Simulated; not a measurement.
Starting geometry of a relaxation of a model of amorphous Si$_{30}$N$_{40}$Na, as a machine-learned potential (CHGNet) left it. It is a model cell: composition and starting density were chosen by hand, and all elements were melted together.

```
NaN40Si30
1.0
    9.29738     0.00000     0.00000
    0.00000     9.29738     0.00000
    0.00000     0.00000     9.29738
Si N Na
30 40 1
Direct
  0.45000   0.60309   0.67822
  0.13057   0.81740   0.99420
  0.97357   0.97008   0.19702
  0.70712   0.76074   0.55195
  0.08695   0.62059   0.21768
  0.85408   0.60485   0.80014
  0.42118   0.41113   0.36962
  0.37980   0.11589   0.30053
  0.55411   0.18943   0.57572
  0.06380   0.45404   0.84826
  0.17281   0.51950   0.53586
  0.15556   0.98228   0.49965
  0.82182   0.19385   0.40065
  0.20425   0.17737   0.03511
  0.78399   0.71510   0.09001
  0.68359   0.86622   0.88151
  0.65579   0.97127   0.23869
  0.77111   0.05373   0.70137
  0.11090   0.31602   0.32041
  0.31786   0.50901   0.02792
  0.67404   0.45001   0.56358
  0.47206   0.90976   0.52210
  0.03623   0.22994   0.63586
  0.99904   0.77327   0.44436
  0.57948   0.46620   0.05468
  0.53734   0.13898   0.99134
  0.82600   0.51623   0.30751
  0.75910   0.30371   0.83565
  0.16129   0.74876   0.72721
  0.30680   0.04116   0.76940
  0.77508   0.87352   0.70050
  0.99730   0.45351   0.23596
  0.76119   0.59187   0.64239
  0.65787   0.04772   0.87349
  0.22739   0.20042   0.22056
  0.32516   0.96404   0.40919
  0.00238   0.22160   0.44623
  0.04234   0.65227   0.83763
  0.71921   0.11297   0.53180
  0.27014   0.61757   0.65833
  0.18368   0.37586   0.97165
  0.81711   0.07664   0.24426
  0.63985   0.29904   0.98918
  0.47179   0.23517   0.41191
  0.83506   0.69150   0.40569
  0.08474   0.40726   0.66593
  0.63166   0.32264   0.69192
  0.96769   0.76786   0.13293
  0.50884   0.07125   0.17069
  0.87998   0.43783   0.87670
  0.46306   0.54553   0.91278
  0.03870   0.93541   0.36241
  0.75814   0.37741   0.40931
  0.89470   0.18156   0.75563
  0.75871   0.70403   0.91212
  0.23831   0.87047   0.84281
  0.09244   0.00715   0.05283
  0.07419   0.83945   0.59873
  0.45736   0.05000   0.65251
  0.35413   0.13346   0.92701
  0.61294   0.87815   0.40034
  0.21931   0.66383   0.09151
  0.24253   0.40285   0.41637
  0.52271   0.76509   0.62751
  0.67512   0.85940   0.09250
  0.43343   0.45944   0.18015
  0.71930   0.55470   0.15792
  0.12705   0.64877   0.39757
  0.17561   0.10592   0.64489
  0.50258   0.50742   0.51422
  0.43023   0.75695   0.22663
```

Method: PBE, scalar-relativistic without spin-orbit coupling (plane waves to 420 eV, PAW). Sampling: the zone centre alone; Fermi-Dirac width 0.02 eV; collinear spin, started from a total moment of 1 μB (at the end a net moment of 1.0 μB). The cell is held.

Neighbours within Si-Si 2.60 Å, Si-N 2.12 Å, Si-Na 3.05 Å, N-N 1.70 Å, N-Na 2.84 Å, Na-Na 3.65 Å count as bonded. Two cations that share two anions don't count as bonded, nor two that share one unless they lie closer than Si-Si 2.38 Å, Si-Na 2.96 Å, Na-Na 3.55 Å.

**Question.** What does the relaxation do?

**Answer.** The energy falls by 11 meV/atom in 18 steps, and the largest force component goes from 0.89 to 0.018 eV/Å. Self-consistency was reached. Stress components of up to 6.8 GPa stay. Mean coordination at one set of cut-offs (metal atoms count anions alone where O, N, F or Cl are present): Si 4.00 to 3.97, N 3.12 to 3.02, Na 5.00 to 3.00. A later run seeded with moments kept them.

**Question.** Which 12 atoms move most, and how (Å, apart from the cell's own change and a common shift)?

**Answer.** 
| atom | dx | dy | dz |
|---|---|---|---|
| Si2 | 0.44 | 0.23 | 0.12 |
| N33 | -0.45 | -0.01 | 0.17 |
| Na71 | 0.15 | -0.31 | 0.27 |
| N48 | -0.20 | -0.14 | 0.36 |
| Si14 | -0.05 | 0.34 | -0.19 |
| N45 | 0.02 | -0.12 | 0.29 |
| N41 | 0.04 | 0.28 | -0.04 |
| N57 | -0.06 | -0.22 | 0.13 |
| N38 | -0.09 | -0.05 | -0.20 |
| Si3 | -0.07 | -0.19 | 0.08 |
| N56 | 0.21 | -0.01 | 0.01 |
| Si16 | 0.16 | 0.05 | 0.13 |
